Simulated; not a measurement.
# Smallest direct gap on the k points sampled of cubic perovskite TlCdF3 at several levels of theory

No measured value is used here.

| level (code) | value (eV) |
|---|---|
| LDA+SOC | ? |
| BLYP | 4.36 |
| PBE+SOC | 4.08 |
| PBEsol+SOC | 3.97 |
| RPBE | ? |
| r²SCAN+SOC | 4.52 |
| B3LYP (VWN-RPA form) | 5.95 |
| HSE06+SOC | 5.35 |
| PBE0 | 6.23 |
| r²SCAN0 | 6.53 |
| Hartree–Fock | ? |

Problem. Complete the blanks.

Solution. 
- LDA+SOC, value (eV): 3.92
- RPBE, value (eV): 4.41
- Hartree–Fock, value (eV): 11.92

At these levels the smallest gap is indirect and lower: LDA+SOC 3.42, BLYP 3.85, PBE+SOC 3.62, PBEsol+SOC 3.49, RPBE 3.95, r²SCAN+SOC 4.10, B3LYP (VWN-RPA form) 5.79, HSE06+SOC 5.26, PBE0 6.14, r²SCAN0 6.43, Hartree–Fock 11.63 eV. Computed values are for a static lattice. Spin–orbit coupling is included only where a level's name says +SOC; with heavier elements it mostly lowers gaps and can invert bands.  Values are at the measured cell. Cutoffs and k meshes differ between the levels. The program's density-functional and Hartree–Fock values are scalar-relativistic unless marked +SOC, with PAW data made under PBE.
